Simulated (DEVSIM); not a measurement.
Structure: Pt/Ta2O5/p-GaAs capacitor, at 300 K.

```
layer (left to right)  material  thickness (nm)  Na (cm⁻³)
---------------------  --------  --------------  ---------
1                         Ta2O5            13.0          -
2                          GaAs             540     1.4e18
```

Metal gate on the left, work function 5.6 eV. Fixed charge at the semiconductor interface 6.4e11 cm⁻² (in units of +e); interface traps 1.6e11 cm⁻² eV⁻¹, uniform in energy, neutral level at 0.3 of the gap above the valence band.

The device is made up for the run: typed textbook-type constants, with dimensions and the other settings drawn at random. Values at 300 K.

```csv
parameter,Ta2O5,GaAs
gap (eV),4.4,1.424
affinity (eV),3.3,4.07
permittivity,24,12.9
Nc (cm⁻³),-,4.7e17
Nv (cm⁻³),-,9e18
```

Simulated with DEVSIM: 1D Poisson equation in equilibrium, Boltzmann statistics, complete ionisation; no quantum confinement or tunnelling. Metal contacts follow the ideal Schottky-Mott rule: no Fermi-level pinning, no interface dipoles.

The substrate doping was swept, all else fixed.

| substrate doping (cm^-3) | flat-band voltage (V) | minimum of the low-frequency capacitance (μF/cm²) |
|---|---|---|
| 7e16 | 0.16 | 0.0966 |
| 1.4e17 | 0.14 | 0.125 |
| 2.8e17 | 0.12 | 0.160 |
| 7e17 | 0.10 | 0.228 |
| 1.4e18 | 0.08 | 0.291 |
| 2.8e18 | 0.06 | 0.375 |

From the first row to the last the flat-band voltage goes from 0.16 to 0.06. From the first row to the last the minimum of the low-frequency capacitance goes from 0.0966 to 0.375.
